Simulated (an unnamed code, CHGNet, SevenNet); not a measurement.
# LaCl3 (P6₃/m, No. 176; structure not from a measured cell): c axis length by level of theory

No measured value is used here.

```
level (code)              value (Å)
------------------------  ---------
CHGNet 0.3.0 (CHGNet)             ?
SevenNet-0 (SevenNet)         4.360
SevenNet-l3i5 (SevenNet)      4.366
LDA (unnamed code)                      ?
PBE (unnamed code)                  4.378
PBEsol (unnamed code)                   ?
PBE-D3(BJ) (unnamed code)           4.359
PBE-D4 (unnamed code)               4.363
r²SCAN (unnamed code)               4.379
r²SCAN-D4 (unnamed code)            4.380
r²SCAN+rVV10 (unnamed code)         4.369
```

Problem. Complete the blanks.

Solution. 
- CHGNet 0.3.0 (CHGNet), value (Å): 4.403
- LDA (unnamed code), value (Å): 4.279
- PBEsol (unnamed code), value (Å): 4.315

CHGNet 0.3.0, SevenNet-0, SevenNet-l3i5, LDA, PBE, PBEsol, PBE-D3(BJ), PBE-D4, r²SCAN, r²SCAN-D4, r²SCAN+rVV10: the relaxation could not lower the start's symmetry, so the cell can be a saddle point above a distorted one. The unnamed code's density-functional and Hartree–Fock values are scalar-relativistic unless marked +SOC, with PAW data made under PBE.

Machine-learned potentials (CHGNet 0.3.0, SevenNet-0, SevenNet-l3i5) are trained on DFT data, which may include these solids.
